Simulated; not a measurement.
Starting geometry of a relaxation of a model of amorphous Si26O58 on silicon (111), as a machine-learned potential (CHGNet) left it. It is a model cell: composition and starting density were chosen by hand.

```yaml
crystal:
  lattice:
    - [7.73575, 0.00000, 0.00000]
    - [0.00000, 13.39871, 0.00000]
    - [0.00000, 0.00000, 22.13081]
  atoms:
    - { symbol: Si, position: [0.24643, 0.10267, 0.00998] }
    - { symbol: Si, position: [0.99411, 0.36045, 0.02346] }
    - { symbol: Si, position: [0.24127, 0.60370, 0.01659] }
    - { symbol: Si, position: [0.97834, 0.85305, 0.00598] }
    - { symbol: Si, position: [0.73475, 0.10262, 0.01904] }
    - { symbol: Si, position: [0.48944, 0.33526, 0.00770] }
    - { symbol: Si, position: [0.73120, 0.59418, 0.01663] }
    - { symbol: Si, position: [0.46764, 0.84351, 0.01398] }
    - { symbol: Si, position: [0.99261, 0.01855, 0.04212] }
    - { symbol: Si, position: [0.24474, 0.26450, 0.05195] }
    - { symbol: Si, position: [0.98973, 0.52345, 0.05580] }
    - { symbol: Si, position: [0.21644, 0.76770, 0.05113] }
    - { symbol: Si, position: [0.48527, 0.01290, 0.04658] }
    - { symbol: Si, position: [0.74380, 0.26908, 0.04766] }
    - { symbol: Si, position: [0.48189, 0.50943, 0.04810] }
    - { symbol: Si, position: [0.73070, 0.76497, 0.04150] }
    - { symbol: Si, position: [0.00041, 0.01918, 0.14972] }
    - { symbol: Si, position: [0.25382, 0.26581, 0.16096] }
    - { symbol: Si, position: [0.99411, 0.49788, 0.15978] }
    - { symbol: Si, position: [0.24652, 0.77110, 0.15441] }
    - { symbol: Si, position: [0.50762, 0.01304, 0.15181] }
    - { symbol: Si, position: [0.74444, 0.25269, 0.15035] }
    - { symbol: Si, position: [0.48744, 0.50910, 0.15549] }
    - { symbol: Si, position: [0.74047, 0.76094, 0.14908] }
    - { symbol: Si, position: [0.00008, 0.18450, 0.19082] }
    - { symbol: Si, position: [0.25090, 0.43266, 0.20255] }
    - { symbol: Si, position: [0.91385, 0.64490, 0.20444] }
    - { symbol: Si, position: [0.25125, 0.93766, 0.18216] }
    - { symbol: Si, position: [0.50014, 0.17422, 0.19243] }
    - { symbol: Si, position: [0.73083, 0.41268, 0.18682] }
    - { symbol: Si, position: [0.48833, 0.68230, 0.18345] }
    - { symbol: Si, position: [0.76050, 0.92896, 0.18502] }
    - { symbol: Si, position: [0.94098, 0.23422, 0.29211] }
    - { symbol: Si, position: [0.26499, 0.46106, 0.31207] }
    - { symbol: Si, position: [0.06139, 0.72862, 0.32274] }
    - { symbol: Si, position: [0.27466, 0.95686, 0.28461] }
    - { symbol: Si, position: [0.56151, 0.18800, 0.29689] }
    - { symbol: Si, position: [0.70171, 0.34186, 0.28440] }
    - { symbol: Si, position: [0.50016, 0.71474, 0.28702] }
    - { symbol: Si, position: [0.78344, 0.94030, 0.29041] }
    - { symbol: Si, position: [0.33165, 0.13138, 0.36341] }
    - { symbol: Si, position: [0.11675, 0.32413, 0.35829] }
    - { symbol: Si, position: [0.29624, 0.63463, 0.34650] }
    - { symbol: Si, position: [0.04524, 0.89633, 0.33881] }
    - { symbol: Si, position: [0.78898, 0.09635, 0.33342] }
    - { symbol: Si, position: [0.54125, 0.43030, 0.35240] }
    - { symbol: Si, position: [0.72668, 0.62426, 0.32436] }
    - { symbol: Si, position: [0.52124, 0.87642, 0.32310] }
    - { symbol: Si, position: [0.16449, 0.15388, 0.87664] }
    - { symbol: Si, position: [0.77858, 0.45388, 0.79860] }
    - { symbol: Si, position: [0.00824, 0.18417, 0.53818] }
    - { symbol: Si, position: [0.97139, 0.34795, 0.88805] }
    - { symbol: Si, position: [0.19304, 0.56146, 0.53298] }
    - { symbol: Si, position: [0.71449, 0.64154, 0.87638] }
    - { symbol: Si, position: [0.06268, 0.00445, 0.63712] }
    - { symbol: Si, position: [0.23945, 0.82060, 0.64316] }
    - { symbol: Si, position: [0.41366, 0.22667, 0.54077] }
    - { symbol: Si, position: [0.33517, 0.61338, 0.65488] }
    - { symbol: Si, position: [0.35668, 0.72075, 0.90231] }
    - { symbol: Si, position: [0.63885, 0.21461, 0.90239] }
    - { symbol: Si, position: [0.80053, 0.58149, 0.52142] }
    - { symbol: Si, position: [0.02200, 0.67738, 0.71564] }
    - { symbol: Si, position: [0.72255, 0.79215, 0.49934] }
    - { symbol: Si, position: [0.70475, 0.63746, 0.65870] }
    - { symbol: Si, position: [0.84212, 0.83138, 0.63484] }
    - { symbol: Si, position: [0.49548, 0.42927, 0.48642] }
    - { symbol: Si, position: [0.81091, 0.00680, 0.46680] }
    - { symbol: Si, position: [0.44959, 0.12939, 0.78889] }
    - { symbol: Si, position: [0.57295, 0.14092, 0.65837] }
    - { symbol: Si, position: [0.00924, 0.78429, 0.84010] }
    - { symbol: Si, position: [0.33864, 0.74651, 0.47404] }
    - { symbol: Si, position: [0.36490, 0.98146, 0.71080] }
    - { symbol: Si, position: [0.95396, 0.97389, 0.90617] }
    - { symbol: Si, position: [0.17773, 0.95397, 0.42751] }
    - { symbol: O, position: [0.17483, 0.91249, 0.60153] }
    - { symbol: O, position: [0.98790, 0.90403, 0.84338] }
    - { symbol: O, position: [0.97263, 0.40597, 0.95172] }
    - { symbol: O, position: [0.03456, 0.76549, 0.65605] }
    - { symbol: O, position: [0.99074, 0.52989, 0.52607] }
    - { symbol: O, position: [0.51917, 0.76670, 0.51125] }
    - { symbol: O, position: [0.72675, 0.58082, 0.93890] }
    - { symbol: O, position: [0.76258, 0.57409, 0.81739] }
    - { symbol: O, position: [0.24190, 0.07868, 0.30374] }
    - { symbol: O, position: [0.27918, 0.62791, 0.94167] }
    - { symbol: O, position: [0.48714, 0.34326, 0.53785] }
    - { symbol: O, position: [0.43919, 0.00699, 0.77740] }
    - { symbol: O, position: [0.70623, 0.12264, 0.94471] }
    - { symbol: O, position: [0.20911, 0.62439, 0.71424] }
    - { symbol: O, position: [0.97152, 0.42678, 0.83153] }
    - { symbol: O, position: [0.97721, 0.75036, 0.76958] }
    - { symbol: O, position: [0.32128, 0.04481, 0.41767] }
    - { symbol: O, position: [0.04785, 0.71224, 0.24640] }
    - { symbol: O, position: [0.88482, 0.68274, 0.35766] }
    - { symbol: O, position: [0.25248, 0.54092, 0.60398] }
    - { symbol: O, position: [0.51465, 0.37825, 0.42035] }
    - { symbol: O, position: [0.70330, 0.76043, 0.66994] }
    - { symbol: O, position: [0.31636, 0.49480, 0.49043] }
    - { symbol: O, position: [0.35038, 0.72503, 0.62346] }
    - { symbol: O, position: [0.52628, 0.58524, 0.68045] }
    - { symbol: O, position: [0.88318, 0.94330, 0.65806] }
    - { symbol: O, position: [0.20909, 0.68081, 0.51819] }
    - { symbol: O, position: [0.20643, 0.75070, 0.85355] }
    - { symbol: O, position: [0.50118, 0.02016, 0.65960] }
    - { symbol: O, position: [0.50465, 0.18259, 0.72579] }
    - { symbol: O, position: [0.42285, 0.81886, 0.93928] }
    - { symbol: O, position: [0.13234, 0.27240, 0.88758] }
    - { symbol: O, position: [0.58189, 0.15664, 0.84138] }
    - { symbol: O, position: [0.81646, 0.82520, 0.56359] }
    - { symbol: O, position: [0.02974, 0.09678, 0.59421] }
    - { symbol: O, position: [0.99333, 0.08373, 0.87208] }
    - { symbol: O, position: [0.50184, 0.29078, 0.93444] }
    - { symbol: O, position: [0.79637, 0.28377, 0.87869] }
    - { symbol: O, position: [0.24313, 0.23383, 0.38791] }
    - { symbol: O, position: [0.36816, 0.67576, 0.41584] }
    - { symbol: O, position: [0.25519, 0.15798, 0.80990] }
    - { symbol: O, position: [0.74736, 0.88750, 0.45484] }
    - { symbol: O, position: [0.17370, 0.03298, 0.69744] }
    - { symbol: O, position: [0.76403, 0.07719, 0.40959] }
    - { symbol: O, position: [0.28138, 0.11202, 0.93268] }
    - { symbol: O, position: [0.73728, 0.61394, 0.58890] }
    - { symbol: O, position: [0.87307, 0.59886, 0.69680] }
    - { symbol: O, position: [0.32606, 0.86075, 0.70546] }
    - { symbol: O, position: [0.80129, 0.58530, 0.25958] }
    - { symbol: O, position: [0.52103, 0.68406, 0.86107] }
    - { symbol: O, position: [0.20360, 0.23546, 0.53174] }
    - { symbol: O, position: [0.85882, 0.73109, 0.87948] }
    - { symbol: O, position: [0.25861, 0.85653, 0.46265] }
    - { symbol: O, position: [0.81096, 0.68422, 0.48166] }
    - { symbol: O, position: [0.43920, 0.19761, 0.61222] }
    - { symbol: O, position: [0.66365, 0.53134, 0.36651] }
    - { symbol: O, position: [0.02540, 0.99677, 0.47238] }
    - { symbol: O, position: [0.66130, 0.50165, 0.49829] }
```

Method: PBE, scalar-relativistic without spin-orbit coupling (plane waves to 420 eV, PAW). Sampling: a 2×1×1 Γ-centred mesh; Fermi-Dirac width 0.05 eV; no spin polarisation. The cell may change along c alone.

Cut-offs for bonds: Si-Si 2.60 Å, Si-O 2.00 Å, O-O 1.58 Å. Two cations that share two anions don't count as bonded, nor two that share one unless they lie closer than Si-Si 2.38 Å.

Question: What does the relaxation do?

Answer: The energy falls by 32 meV/atom in 29 steps, and the largest force component goes from 1.49 to 0.023 eV/Å. Self-consistency was reached. The volume changes by +4.5 %, to 2396.2 Å³ (the energy change holds a step of up to some meV/atom where a fresh plane-wave basis is taken at the new cell). Stress components of up to 1.0 GPa stay. Mean coordination at one set of cut-offs (metal atoms count anions alone where O, N, F or Cl are present; crystal and film together): Si 3.82 to 3.85, O 2.02 to 2.02. A later run seeded with moments kept them and lay lower, so this end isn't the lowest state found.

Question: How do the atoms move (Å, apart from the cell's own change and a common shift)?

Answer: 
| atom | dx | dy | dz |
|---|---|---|---|
| Si50 | 1.37 | 0.13 | 0.03 |
| O106 | -0.72 | -0.72 | 0.74 |
| Si57 | -0.75 | 0.56 | 0.43 |
| O82 | 0.29 | -0.81 | 0.54 |
| O110 | 0.03 | -0.74 | 0.62 |
| O104 | -0.83 | 0.37 | 0.30 |
| Si42 | 0.48 | -0.15 | -0.76 |
| O89 | 0.55 | -0.67 | 0.23 |
| O126 | 0.49 | -0.70 | 0.11 |
| O129 | -0.58 | 0.59 | 0.26 |
| Si69 | -0.43 | 0.62 | 0.39 |
| Si73 | -0.29 | -0.76 | 0.09 |
| Si54 | 0.35 | -0.54 | 0.27 |
| Si49 | -0.24 | -0.46 | 0.46 |
| O115 | -0.45 | -0.15 | 0.50 |
| O103 | -0.38 | 0.56 | 0.12 |
| Si70 | 0.36 | -0.55 | 0.11 |
| O76 | 0.15 | -0.60 | 0.23 |
| Si51 | -0.64 | 0.02 | 0.13 |
| O124 | 0.39 | -0.42 | 0.29 |
| O88 | -0.27 | -0.15 | -0.52 |
| Si68 | -0.51 | 0.23 | 0.21 |
| O90 | 0.34 | -0.45 | 0.16 |
| O107 | -0.45 | 0.36 | 0.11 |
| O102 | 0.40 | -0.38 | 0.11 |
| O99 | -0.21 | 0.13 | -0.45 |
| O94 | -0.02 | 0.20 | -0.46 |
| Si59 | 0.35 | -0.32 | 0.13 |
| O81 | 0.22 | -0.27 | 0.35 |
| Si58 | -0.21 | 0.16 | -0.40 |
| O125 | -0.45 | -0.05 | -0.09 |
| O112 | -0.30 | 0.31 | 0.14 |
| Si72 | -0.28 | 0.34 | 0.01 |
| O98 | -0.34 | 0.25 | -0.13 |
| O127 | 0.08 | 0.05 | -0.42 |
| O105 | 0.32 | -0.28 | 0.08 |
| O131 | 0.27 | 0.21 | -0.25 |
| O86 | -0.32 | 0.27 | -0.01 |
| O121 | -0.35 | 0.22 | 0.06 |
| O91 | 0.14 | 0.03 | -0.39 |
| Si52 | -0.09 | -0.31 | 0.26 |
| Si67 | 0.27 | 0.31 | -0.03 |
| O101 | 0.03 | 0.13 | -0.39 |
| Si53 | -0.06 | 0.15 | -0.38 |
| O117 | -0.39 | 0.11 | 0.06 |
| O85 | -0.32 | 0.03 | -0.25 |
| O109 | -0.35 | 0.16 | 0.11 |
| Si55 | -0.34 | 0.17 | 0.08 |
| O84 | 0.26 | -0.21 | 0.20 |
| O75 | -0.31 | 0.19 | 0.12 |
| O78 | -0.21 | 0.20 | 0.24 |
| O96 | -0.26 | 0.12 | -0.23 |
| O100 | -0.34 | 0.14 | -0.02 |
| O79 | -0.06 | 0.14 | -0.34 |
| Si41 | 0.08 | -0.01 | -0.35 |
| O97 | -0.11 | 0.06 | -0.32 |
| O116 | 0.19 | 0.25 | 0.15 |
| O111 | -0.19 | 0.12 | 0.25 |
| Si56 | -0.23 | 0.23 | 0.09 |
| Si60 | -0.25 | 0.19 | 0.06 |
| O119 | 0.05 | -0.20 | 0.25 |
| Si74 | 0.07 | 0.09 | -0.30 |
| Si7 | 0.23 | -0.11 | 0.19 |
| O122 | -0.06 | 0.29 | -0.11 |
| O114 | 0.28 | 0.05 | -0.13 |
| Si34 | 0.27 | 0.10 | -0.09 |
| O80 | -0.01 | 0.26 | -0.15 |
| Si71 | 0.12 | 0.12 | -0.25 |
| Si11 | 0.25 | -0.08 | 0.13 |
| O118 | 0.19 | 0.05 | -0.21 |
| O77 | 0.22 | -0.16 | 0.09 |
| O113 | 0.04 | -0.01 | -0.28 |
| Si64 | -0.15 | 0.13 | -0.19 |
| Si3 | 0.24 | -0.01 | 0.12 |
| Si8 | 0.23 | -0.14 | -0.04 |
| Si16 | 0.20 | -0.08 | 0.14 |
| Si33 | 0.11 | -0.14 | -0.18 |
| O83 | -0.02 | -0.01 | -0.25 |
| Si46 | 0.25 | 0.01 | -0.01 |
| O92 | 0.12 | -0.04 | 0.21 |
| Si37 | 0.03 | -0.04 | -0.24 |
| O132 | -0.16 | 0.14 | 0.11 |
| Si15 | 0.18 | -0.07 | 0.15 |
| Si13 | 0.20 | -0.11 | -0.09 |
| Si5 | 0.04 | 0.05 | -0.23 |
| Si63 | 0.03 | 0.24 | 0.03 |
| O87 | -0.14 | 0.16 | -0.10 |
| Si36 | 0.05 | -0.02 | -0.22 |
| O95 | 0.17 | 0.15 | -0.04 |
| Si65 | -0.18 | 0.13 | -0.02 |
| O120 | 0.21 | 0.06 | -0.02 |
| Si27 | 0.19 | 0.05 | 0.11 |
| Si43 | 0.13 | 0.16 | 0.00 |
| Si1 | 0.11 | -0.11 | 0.14 |
| Si44 | 0.08 | 0.01 | -0.19 |
| Si21 | 0.06 | -0.12 | -0.15 |
| O128 | -0.08 | 0.18 | 0.05 |
| Si29 | 0.07 | -0.10 | -0.15 |
| Si66 | -0.08 | 0.12 | -0.13 |
| Si12 | 0.18 | 0.02 | 0.01 |
| Si6 | 0.04 | 0.00 | 0.18 |
| Si19 | 0.15 | 0.05 | 0.08 |
| Si30 | 0.12 | 0.07 | 0.10 |
| Si39 | 0.01 | 0.12 | -0.12 |
| Si24 | 0.15 | -0.01 | 0.06 |
| O130 | 0.07 | 0.09 | -0.11 |
| Si47 | 0.01 | 0.09 | -0.14 |
| Si61 | -0.06 | 0.14 | -0.05 |
| Si28 | 0.01 | -0.07 | -0.14 |
| Si38 | 0.14 | -0.05 | -0.02 |
| Si20 | -0.10 | -0.10 | -0.07 |
| Si62 | -0.13 | -0.05 | -0.06 |
| Si25 | -0.02 | -0.01 | -0.15 |
| Si23 | 0.14 | 0.02 | 0.05 |
| Si17 | 0.04 | 0.01 | -0.14 |
| Si26 | 0.14 | -0.03 | 0.01 |
| Si4 | 0.13 | -0.03 | 0.06 |
| Si40 | 0.06 | -0.02 | -0.12 |
| Si10 | 0.04 | -0.06 | 0.11 |
| Si45 | 0.08 | -0.03 | -0.10 |
| O108 | -0.03 | 0.12 | 0.03 |
| Si2 | 0.10 | -0.05 | 0.04 |
| O123 | 0.10 | 0.01 | -0.03 |
| Si35 | -0.01 | 0.00 | 0.10 |
| Si14 | 0.07 | -0.04 | 0.05 |
| Si22 | 0.01 | 0.09 | -0.03 |
| Si32 | 0.08 | 0.00 | -0.04 |
| Si48 | 0.02 | 0.08 | -0.04 |
| O93 | -0.04 | 0.04 | -0.04 |
| Si18 | 0.05 | -0.03 | 0.00 |
| Si9 | 0.01 | 0.00 | -0.04 |
| Si31 | 0.01 | 0.02 | -0.02 |
